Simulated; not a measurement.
An input for MoSe2 on TaS2 (TaS2 trigonal-prismatic (1H); MoSe2 trigonal-prismatic (1H); facing Se atop S, which symmetry holds and which is mostly a maximum against sliding; layers strained to one cell):

Input:
```yaml
crystal:
  lattice:
    - [3.312845022, 0.0, 0.0]
    - [-1.656422511, 2.869007948, 0.0]
    - [0.0, 0.0, 27.58]
  atoms:
    - { symbol: S, position: [0.666666667, 0.333333333, 0.320089146] }
    - { symbol: Ta, position: [0.333333333, 0.666666667, 0.377034667] }
    - { symbol: S, position: [0.666666667, 0.333333333, 0.433604522] }
    - { symbol: Se, position: [0.666666667, 0.333333333, 0.559165688] }
    - { symbol: Mo, position: [0.333333333, 0.666666667, 0.619427492] }
    - { symbol: Se, position: [0.666666667, 0.333333333, 0.679800984] }
  symmetry: { detect: true }
basis:
  ecutwfc: 500
  ecutrho_ratio: 4
  xc_grid: 4
kpoints:
  mp_grid: { grid: [15, 15, 1] }
hamiltonian:
  xc: r2scan
  dispersion: none
  pseudopotentials: { kind: paw }
scf:
  n_extra_bands: 18
  occupations: { method: fermi_dirac, width: 0.05 }
  convergence: { dr2_threshold: 0.000000001 }
output:
  eigenvalues: true
efield:
  axis: 3
  dipole_correction: true
```

The numbers are results of r2SCAN (plane waves to 500 eV, PAW), not measurements. Scalar-relativistic, without spin–orbit coupling; the runs are not spin-polarised. Its k-point mesh 15×15×1, Fermi–Dirac width 0.05 eV. A dipole correction is on.

Task: Write the closing report of this run, without the band table and long remarks, to eight decimals at most.

Result: 
```
SCF converged after 17 iterations
an eigenvalue changed by more than its tolerance at an iteration that met the thresholds in force, so the SCF went on 2 times, its first undamped step at …
Free energy (F): -27685.525860 eV
Harris-Foulkes:  -27685.525860 eV  (|F-HF|=8.95e-10)
Internal energy: -27685.506344 eV  (E = F + TS)
E sigma→0 (E₀):  -27685.516102 eV
Entropy (-TS):   -0.019517 eV (-3.253 meV/atom)
Fermi energy:    1.706261 eV
Dipole field:    D = 0.022725 V/Å  (p = 0.032921 e·Å, saw-weighted, corrected)
Work function:   Φ+ = 5.4763 eV   Φ− = 6.1030 eV
Levels:          The Fermi level and band energies are counted from a zero that moves with the ramp; work functions are not
--- Per-component energies (eV) ---
  E_band       = -1729.484838
  E_kinetic    = 1259.318804
  E_local      = -80119.743406  (includes V_loc(G=0)·N_el)
  E_nonlocal   = -976.584470
  E_hartree    = 39401.740293
  E_xc         = -763.985699
  E_vxc        = -879.961326  (∫ρ·V_xc dr)
  E_paw        = -16709.442831  (= ΣΔE_a)
  E_vpaw       = 138.077485  (= ΣTr[D̂ρ^β])
  E_aug_tail   = -0.000326  (compensation charges beyond the density's cutoff)
  E_vtau       = 47.439205  (kinetic-family band-sum trace: ∫τ·v_τ [+ j·A + Jᵃ·Aᵃ] dr)
  E_efield     = 0.000374  (sawtooth field / dipole correction)
  E_vefield    = -1.517851  (∫n·V_field dr)
  E_ewald      = 30227.917475
  E_core_change = -4.726558  (= ΣΔE_core)
  E_smearing   = -0.019517  (= −TS)
  E_closure    = 0.000000  (closes the sum)
  Σ components = -27685.525860   (vs F -27685.525860, Δ=0.00e0)
```

Cost: roughly 90 core-seconds.
